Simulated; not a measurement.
Short convergence ladders for SiC (F-43m, 2 atoms in the cell)

```
SiC
1.0
    0.00000     2.19090     2.19090
    2.19090     0.00000     2.19090
    2.19090     2.19090     0.00000
Si C
1 1
Direct
  0.00000   0.00000   0.00000
  0.25000   0.25000   0.25000
```

Base method: LDA (PW92), default PAW files made with PBE (plane waves).

Base settings: basis.ecutwfc = 420 eV; kpoints.mp_grid.grid = 10 10 10; hamiltonian.xc = lda; hamiltonian.pseudopotentials = {kind: paw} (the program's default PAW files); scf.occupations.method = fermi_dirac; scf.occupations.width = 0.05 eV.

The count of work is k-points × plane waves × bands × iterations; it is no time. Core times come from one kind of shared machine, to one figure; runs under 30 s give none.

**Zone-centre phonons against the mesh**

In this ladder: scf.occupations.method = fixed; scf.occupations.width = default; phonons.method = dfpt; phonons.dielectric = true; phonons.rigid_motions = translations.

Frequencies are those of the unrelaxed cell, without the LO-TO term of polar crystals.

Only quantities that move along the ladder and can be compared are tabulated.

| kpoints.mp_grid.grid | highest zone-centre frequency (cm⁻¹) | core time / last (rough) |
|---|---|---|
| 4 4 4 | 767.7 | – |
| 5 5 5 | 766.2 | – |
| 7 7 7 | 765.2 | – |
| 8 8 8 | 765.2 | – |
| 12 12 12 | 765.1 | 0.2 |
| 15 15 15 | 765.1 | 0.2 |
| 19 19 19 | 765.1 | 0.5 |
| 24 24 24 | 765.1 | 1 |

Coarsest kpoints.mp_grid.grid that holds the highest zone-centre frequency within 2 cm⁻¹ of the last step, with all finer ones: 5 5 5; the step before is off by 2.6 cm⁻¹.

**The size of the supercell around a displaced atom**

On SiC (F-43m, 4 atoms in the cell), and larger cells.

Steps: 2 x 1 x 1 supercell, one C atom moved by 0.02 angstrom along z; 2 x 2 x 1 supercell, one C atom moved by 0.02 angstrom along z; and so on, with the mesh thinned in proportion.

Only quantities that move along the ladder and can be compared are tabulated.

| atoms | largest change of a force by the displacement (eV/Å) | count of work / last | core time / last (rough) |
|---|---|---|---|
| 4 | 0.4031 | 0.043 | – |
| 8 | 0.4494 | 0.066 | – |
| 16 | 0.4383 | 0.13 | – |
| 24 | 0.4473 | 0.56 | 0.6 |
| 36 | 0.4574 | 0.67 | 0.6 |
| 54 | 0.4556 | 1.0 | 1 |

Smallest size that holds the largest change of a force by the displacement within 0.005 eV/Å of the last step, with all finer ones: 36; the step before is off by 0.0084 eV/Å.

On the base run: the starting cell has typed, rounded lattice constants, without a prior relaxation at this level. Its lattice was rescaled by up to half a per cent. In the base run, with a pressure of about -8 GPa the cell is away from its equilibrium volume at this level.

Left out of this page: 1 run of the series outside the window shown, repeating another row's setting, or not comparable.

Keys are those of the program.
